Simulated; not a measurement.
Worked example: self-consistent single point of InAsF6 (P1, 8 atoms in the cell) in the unnamed code.

Computed with LDA (PW92) with spin-orbit coupling, PAW files made with PBE (plane waves; the unnamed code).

```yaml
crystal:
  lattice:
    - [3.81934, 2.20510, 2.61994]
    - [-3.81934, 2.20510, 2.61994]
    - [0.00000, -4.41019, 2.61994]
  atoms:
    - { symbol: In, position: [0.00060, 0.99774, 0.00054] }
    - { symbol: As, position: [0.49785, 0.49884, 0.50276] }
    - { symbol: F, position: [0.29755, 0.57855, 0.22703] }
    - { symbol: F, position: [0.70477, 0.42076, 0.77695] }
    - { symbol: F, position: [0.21661, 0.30106, 0.57623] }
    - { symbol: F, position: [0.78043, 0.70410, 0.42028] }
    - { symbol: F, position: [0.58235, 0.22436, 0.29503] }
    - { symbol: F, position: [0.41984, 0.77460, 0.70117] }
```

Reference input (self-consistent single point, DFT, LDA (PW92), plane waves, PAW files made with PBE): kpoints.mp_grid.grid = 3 3 3; hamiltonian.xc = lda; hamiltonian.pseudopotentials = {kind: paw} (an earlier, softer set of the program's PAW files); scf.occupations.method = fermi_dirac; scf.occupations.width = 0.02 eV. This run's input differs from it in these lines:

Unnamed-code input:
```diff
@@ -19,3 +19,6 @@
   xc: lda
-  pseudopotentials: { paw: { folder: ./paw }, kind: paw }
+  pseudopotentials: { paw: { folder: ./paw }, kind: paw_fr }
+magnetization:
+  noncollinear: true
+  spin_orbit: true
 scf:
```

Output (repeated stretches shortened):

```
SCF iter   1: F=—  HF=-14997.172219 eV  |F-HF|=—  |Δ(HF+E_count)|=         —  Δρ=7.37e-2  dr2=5.86e0  dr2_m=0.00e0 (ungated)  ethr=3.10e-3  |M|=0.00e0 ∫|m|=0.00e0 μB  |m|>n=0.0e0 m-floor=0.0e0 τ_xc=0.0e0  β_m=0.30  ⟨swp⟩=5.4  Hψ=5198  notcnv=0  defer=39
all-band conjugate gradients solve this SCF's bands
preconditioner: auto → Resta (q_TF=auto, 2.453 Å⁻¹)
   [... lines left out ...]
SCF iter  10: F=—  HF=-14994.701347 eV  |F-HF|=—  |Δ(HF+E_count)|=   3.25e-7  Δρ=2.39e-5  dr2=4.50e-7  dr2_m=0.00e0 (ungated)  ethr=1.43e-10  |M|=0.00e0 ∫|m|=0.00e0 μB  |m|>n=0.0e0 m-floor=0.0e0 τ_xc=0.0e0  β_m=0.66  ⟨swp⟩=14.0  Hψ=6576  notcnv=0
SCF iter  11: F=-14994.701347 eV  HF=-14994.701347 eV  |F-HF|=7.27e-9  |Δ(HF+E_count)|=   9.94e-8  Δρ=4.35e-6  dr2=2.38e-8  dr2_m=0.00e0 (ungated)  ethr=1.43e-10  |M|=0.00e0 ∫|m|=0.00e0 μB  |m|>n=0.0e0 m-floor=0.0e0 τ_xc=0.0e0  ⟨swp⟩=3.4  Hψ=4299  notcnv=0
SCF 1 converged in 11 iterations: F = -14994.701347 eV  dr2 = 2.38e-8
Magnetization: |M| = 0.0000 μB,  M = (+0.0000, +0.0000, +0.0000) μB
Absolute magnetization: 0.0000 μB (∫|m|)
  site 0: m = (+0.0000, +0.0000, +0.0000) μB, |m| = 0.0000 μB  (R = 1.24 Å)
  site 1: m = (+0.0000, +0.0000, +0.0000) μB, |m| = 0.0000 μB  (R = 0.73 Å)
  site 2: m = (+0.0000, +0.0000, +0.0000) μB, |m| = 0.0000 μB  (R = 0.73 Å)
  site 3: m = (+0.0000, +0.0000, +0.0000) μB, |m| = 0.0000 μB  (R = 0.73 Å)
  site 4: m = (+0.0000, +0.0000, +0.0000) μB, |m| = 0.0000 μB  (R = 0.73 Å)
  site 5: m = (+0.0000, +0.0000, +0.0000) μB, |m| = 0.0000 μB  (R = 0.75 Å)
  site 6: m = (+0.0000, +0.0000, +0.0000) μB, |m| = 0.0000 μB  (R = 0.74 Å)
  site 7: m = (+0.0000, +0.0000, +0.0000) μB, |m| = 0.0000 μB  (R = 0.73 Å)
Free energy (F): -14994.701347 eV
   [... lines left out ...]
Fermi energy:    2.997048 eV
   [... lines left out ...]
  atom   8  F      0.41447352     0.06584057    -0.31322347
--- Stress (GPa, compression-positive) ---
       -5.999735      -0.644787      -0.334956
       -0.644786      -6.244436      -0.520186
       -0.334956      -0.520186      -7.294082
  P = ⅓ Tr σ = -6.5128 GPa (-65.128 kbar)
  The stress holds the Pulay correction. Without it, at fixed plane waves, as pw.x and ABINIT print it: P = -7.0363 GPa
```

The run converged in 11 iterations. Against the reference run the pressure stays at -6.51 GPa, the largest force moves little (1.267 to 1.266 eV/Å) and the gap on the mesh moves little (3.571 to 3.566 eV).

The starting cell comes from a database of computed structures (which also holds hypothetical and non-ambient phases and stackings), without a prior relaxation at this level. Its atoms were displaced at random from the sites of space group no. 148. With a pressure of about -7 GPa the cell is away from its equilibrium volume at this level. Forces in this geometry exceed 1 eV/Å. The unnamed code's pressure includes its estimate of the finite-basis (Pulay) stress. Without the estimate this run gives -7.04 GPa.

Cost on one core of a shared machine: roughly 30 s.
